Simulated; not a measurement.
What pressure 1.5 GPa does to hypothetical P6_3/mmc SnSe2

Start from SnSe2 in the 2H-MoS2 type structure (space group P6_3/mmc, No. 194; a = 3.7694 Å, c = 11.2906 Å; a hypothetical phase, not in the database extracts checked; MoS2-like layers stacked along the Cartesian z axis, but relaxed so close together that Se atoms of neighbouring layers are only 3.09 Å apart, so there is no normal van der Waals gap).

One thing is altered: a hydrostatic pressure of 1.5 GPa.

The values are results of PBEsol-D3(BJ)/PAW, no spin-orbit coupling, earlier PAW set, not measurements. Γ-centred 14×14×4 mesh, Fermi–Dirac width 0.05 eV.

The volume per atom decreases by 0.50 Å³ to 22.65 Å³ and the density grows by 0.15 g/cm³, from 6.61 g/cm³ to 6.76 g/cm³. The c/a ratio rises by 0.008 to 3.003 and the enthalpy H = E + PV relative to the base's energy comes out as +0.21 eV/atom. The band gap stays zero.

Load acts through the strain it causes; cell and atoms are relaxed under it. No phonon test of stability was made. All final runs are without spin polarisation.
